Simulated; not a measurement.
Consider YN in the rock salt structure (space group Fm-3m, No. 225).

```
CELL_PARAMETERS angstrom
      0.00000     2.42808     2.42808
      2.42808     0.00000     2.42808
      2.42808     2.42808     0.00000
ATOMIC_POSITIONS crystal
  N  0.00000 0.00000 0.00000
  Y  0.50000 0.50000 0.50000
```

Cartesian axes are those of the cell as printed.

Calculations: plane-wave PAW DFT at the PBEsol level (unnamed code 420 eV), scalar-relativistic without spin-orbit coupling.

Before the change:

The band gap is 0.08 eV, the pressure is 0.0 GPa and the shortest interatomic distance is 2.428 Å.

One thing is altered: tensor shear ε_xz = −1.77 % (engineering shear γ = -0.0354), atoms relaxed at fixed cell.

Problem. What happens to the band gap, energy relative to the base, pressure and shortest interatomic distance?

Solution. The band gap goes from 0.08 eV to zero; the energy goes up by 7.1 meV/atom; the pressure (mean of the normal stresses, compression positive) stays 0.0 GPa; the shortest interatomic distance is still 2.428 Å.

The mesh was chosen for an insulator and is coarse for the gapless case. The cells carry an imposed strain or load. Stability against distortions was not tested. All final runs are without spin polarisation. The zero or small gap of YN can change with the level of theory.
